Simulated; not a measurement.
System: cubic perovskite CsPbBr3 (cubic high-temperature phase). Method: PBE-D4 (PAW). An interatomic distance in the relaxed cell lies near a switch of the D4 dispersion term, which can move the cell and with it the gap.

Numerical settings: plane-wave cutoff 500 eV, 8×8×8 k mesh, gaussian smearing 0.02 eV, scalar-relativistic PAW data made under PBE.

Cell (relaxed at this level):

```xyz
5
Lattice="5.9216 0.0000 0.0000 0.0000 5.9216 0.0000 0.0000 0.0000 5.9216" Properties=species:S:1:pos:R:3 pbc="T T T"
Cs     0.0000     0.0000     0.0000
Pb     2.9608     2.9608     2.9608
Br     2.9608     2.9608     0.0000
Br     0.0000     2.9608     2.9608
Br     2.9608     0.0000     2.9608
```

### Question
Predict the band gap.

### Answer

- band gap = 1.63 eV (on the SCF k mesh)

Note: the relaxation could not lower the start's symmetry, so the cell can be a saddle point above a distorted one.

Spin–orbit coupling is not included; with these elements it can move the gap by several tenths of an eV or more.

Computing time: very roughly 23 core-seconds.
